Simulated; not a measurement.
An unnamed-code run: NbN with a change (uniaxial strain ε_zz = +5.38 %); Kohn–Sham DFT with the r2SCAN functional, run in the unnamed code with PAW and 500 eV plane waves, no SOC.

Input:

Unnamed-code input:
```yaml
crystal:
  lattice:
    - [0, 2.2056257119, 2.3242883752]
    - [2.2056257119, 0, 2.3242883752]
    - [2.2056257119, 2.2056257119, 0]
  atoms:
    - { symbol: N, position: [0, 0, 0] }
    - { symbol: Nb, position: [0.5, 0.5, 0.5] }
basis: { ecutwfc: 500, ecutrho_ratio: 4, xc_grid: 4, fft_grid_basis: typed }
kpoints: { mp_grid: { grid: [18, 18, 18] } }
hamiltonian:
  xc: r2scan
  dispersion: none
  pseudopotentials: { kind: paw }
scf: { occupations: { method: fermi_dirac, width: 0.05 }, convergence: { dr2_threshold: 0.0000000002 } }
relax: { f_tol: 0.005, max_steps: 50 }
output: { forces: true, stress: true }
checkpoint: { write: state.ck, write_every: 1000 }
```

Output:

```
Relaxation: its limit of steps is 50 (relax.max_steps)
WARN dft: RAYON_NUM_THREADS=1 ignored (pool sized by the plan → 1); use --threads N
Pseudopotentials: kind: paw
Pseudopotential: N, paw, valence charge 5
Pseudopotential: Nb, paw, valence charge 13
Functional definition: r2SCAN
Crystal: 2 atoms, lattice volume = 22.614 Å³
Basis set: ecut = 500 eV, 561 PW (Γ), exchange–correlation on 96×96×96 points (64 copies of the dense FFT grid, shifted against one another)
Bands: 13, of which v1, the nominal top of the filled ones, is band 9 counted from 1 (8 counted from 0)
Symmetry: 16 space group operations
Space group: I4/mmm (ITA 139), of the structure as read, at distance tolerance 2.8e-5 Å
k-points: 480 of 5832
PAW frozen core: N, regenerated for the run's functional
PAW frozen core: Nb, regenerated for the run's functional
Initial density: superposition of atomic densities (neutral atoms: chi_scale 0, normalization atom), corrected by the library's trained network
Initial wavefunctions: pseudopotential atomic-orbital guess
Eigensolver: davidson
Functional: x = r2scan, c = r2scan; τ floored in thin density (d = 2e-4 eV/Å³)
SCF iter   1: F=—  HF=-4950.535793 eV  |F-HF|=—  |Δ(HF+E_count)|=         —  Δρ=1.34e-2  dr2=4.35e-2  dr2_τ=1.19e-1  ethr=1.77e-3  ⟨swp⟩=5.4  Hψ=77292  notcnv=0  defer=22
all-band conjugate gradients solve this SCF's bands
automatic band count: the SCF goes on with 17 bands, as 13 were too few: the levels above may hold too much charge
preconditioner: auto → none
SCF iter   2: F=—  HF=-4950.554158 eV  |F-HF|=—  |Δ(HF+E_count)|=   1.84e-2  Δρ=6.68e-3  dr2=5.63e-3  dr2_τ=1.11e-3  ethr=2.42e-4  ⟨swp⟩=2.1  Hψ=17100  notcnv=0  defer=1139
SCF iter   3: F=—  HF=-4950.554339 eV  |F-HF|=—  |Δ(HF+E_count)|=   1.81e-4  Δρ=1.74e-3  dr2=2.80e-4  dr2_τ=4.10e-5  ethr=3.13e-5  ⟨swp⟩=2.7  Hψ=10852  notcnv=0  defer=1139
SCF iter   4: F=—  HF=-4950.554497 eV  |F-HF|=—  |Δ(HF+E_count)|=   1.59e-4  Δρ=2.76e-4  dr2=8.40e-6  dr2_τ=2.69e-6  ethr=1.55e-6  ⟨swp⟩=2.2  Hψ=9889  notcnv=0  defer=1139
SCF iter   5: F=—  HF=-4950.554504 eV  |F-HF|=—  |Δ(HF+E_count)|=   6.94e-6  Δρ=7.14e-5  dr2=7.55e-7  dr2_τ=4.45e-8  ethr=4.67e-8  ⟨swp⟩=2.3  Hψ=10254  notcnv=0  defer=1139
SCF iter   6: F=—  HF=-4950.554505 eV  |F-HF|=—  |Δ(HF+E_count)|=   8.37e-7  Δρ=1.48e-5  dr2=2.29e-8  dr2_τ=3.06e-9  ethr=4.19e-9  ⟨swp⟩=2.4  Hψ=11168  notcnv=0  defer=1139
SCF iter   7: F=—  HF=-4950.554505 eV  |F-HF|=—  |Δ(HF+E_count)|=   4.49e-8  Δρ=1.65e-6  dr2=3.14e-10  dr2_τ=5.03e-11  ethr=1.27e-10  ⟨swp⟩=2.1  Hψ=11128  notcnv=0  defer=1139
SCF iter   8: F=-4950.554505 eV  HF=-4950.554505 eV  |F-HF|=1.46e-11  |Δ(HF+E_count)|=   1.21e-9  Δρ=5.12e-7  dr2=4.56e-11  dr2_τ=5.12e-12  ethr=1.11e-12  ⟨swp⟩=4.6  Hψ=23506  notcnv=0
SCF 1 converged in 8 iterations: F = -4950.554505 eV  dr2 = 4.56e-11
relax step   1: F+E_penalty+E_count = -4950.55450510 eV  Δ(F+E_penalty+E_count) = +0.000e0 eV  max|allowed force component| = 3.905e-29 eV/Å  Δτ_max = 0.0000 Å  (8 SCF iters, accepted)
Crystal: 2 atoms, lattice volume = 22.614 Å³
Bands: 17, of which v1, the nominal top of the filled ones, is band 9 counted from 1 (8 counted from 0)
Initial density: handed on by an earlier stage of this run
Initial wavefunctions: those handed on with the density
iter 1 solved again at ethr=1.00e-12 eV; its pass at ethr=3.10e-3 eV (dr2=4.55e-11 eV) is discarded
SCF iter   1: F=—  HF=-4950.554505 eV  |F-HF|=—  |Δ(HF+E_count)|=         —  Δρ=5.12e-7  dr2=4.56e-11  dr2_τ=5.12e-12  ethr=1.00e-12  ⟨swp⟩=1.0  Hψ=38144  notcnv=0  defer=1097
preconditioner: auto → none
SCF iter   2: F=-4950.554505 eV  HF=-4950.554505 eV  |F-HF|=6.37e-12  |Δ(HF+E_count)|=  3.37e-11  Δρ=3.19e-7  dr2=2.43e-11  dr2_τ=5.38e-12  ethr=1.00e-12  ⟨swp⟩=3.9  Hψ=20033  notcnv=0
SCF 2 converged in 2 iterations: F = -4950.554505 eV  dr2 = 2.43e-11
the relaxation is at rest under the 16 symmetry operations that the run kept from its start: a minimum is not shown …
SCF converged after 2 iterations
Free energy (F): -4950.554505 eV
Harris-Foulkes:  -4950.554505 eV  (|F-HF|=6.37e-12)
Internal energy: -4950.546561 eV  (E = F + TS)
E sigma→0 (E₀):  -4950.550533 eV
Entropy (-TS):   -0.007944 eV (-3.972 meV/atom)
Fermi energy:    19.292344 eV
--- Per-component energies (eV) ---
  E_band       = -46.564834
  E_kinetic    = 524.065783
  E_local      = -768.176133  (includes V_loc(G=0)·N_el)
  E_nonlocal   = 162.957679
  E_hartree    = 231.333414
  E_xc         = -229.646934
  E_vxc        = -321.024416  (∫ρ·V_xc dr)
  E_paw        = -3218.175277  (= ΣΔE_a)
  E_vpaw       = -126.375752  (= ΣTr[D̂ρ^β])
  E_aug_tail   = 0.000019  (compensation charges beyond the density's cutoff)
  E_vtau       = 19.321142  (kinetic-family band-sum trace: ∫τ·v_τ [+ j·A + Jᵃ·Aᵃ] dr)
  E_ewald      = -1652.683118
  E_core_change = -0.221995  (= ΣΔE_core)
  E_smearing   = -0.007944  (= −TS)
  E_closure    = 0.000000  (closes the sum)
  Σ components = -4950.554505   (vs F -4950.554505, Δ=0.00e0)
  [band-id]    e_kinetic+e_local+e_nonlocal+2·e_hartree+e_vxc+e_vpaw+e_augmentation_tail+e_vtau = -46.564848   (vs E_band -46.564834, Δ=-1.35e-5)
--- Forces (eV/Å), atoms counted from 1 ---
  atom   1  N     -0.00000000     0.00000000     0.00000000
  atom   2  Nb     0.00000000     0.00000000     0.00000000
  max |Σ_I F_I| component: 4.73e-29 eV/Å
--- Stress (GPa, compression-positive) ---
       -7.197398       0.000000       0.000000
        0.000000      -7.197398       0.000000
        0.000000       0.000000     -25.700099
  P = ⅓ Tr σ = -13.3650 GPa (-133.650 kbar)
  The stress holds the Pulay correction. Without it, at fixed plane waves, as pw.x and ABINIT print it: P = -13.4698 GPa
  The stress includes an estimate of the error left by incomplete SCF convergence (largest component 0.0001 GPa).
--- Band table ---
  band table: none
--- Relaxed structure (1 steps of the walk, 1 accepted, 0 SCFs on fresh bases) ---
  F+E_penalty+E_count = -4950.55450510 eV   max|allowed force component| = 3.905e-29 eV/Å
  atoms:
    - { symbol: N, position: [0.0, 0.0, 0.0] }
    - { symbol: Nb, position: [0.49999999999999994, 0.49999999999999994, 0.5] }
```

Without a gap, meshes like the base's 18×18×18 leave anisotropic stresses uncertain by several tenths of a GPa, and small strain energies with them. Stability against distortions was not tested. All final runs are without spin polarisation. The cell was made from NbN in the rock salt structure (space group Fm-3m, No. 225) by this change: uniaxial strain ε_zz = +5.38 %.
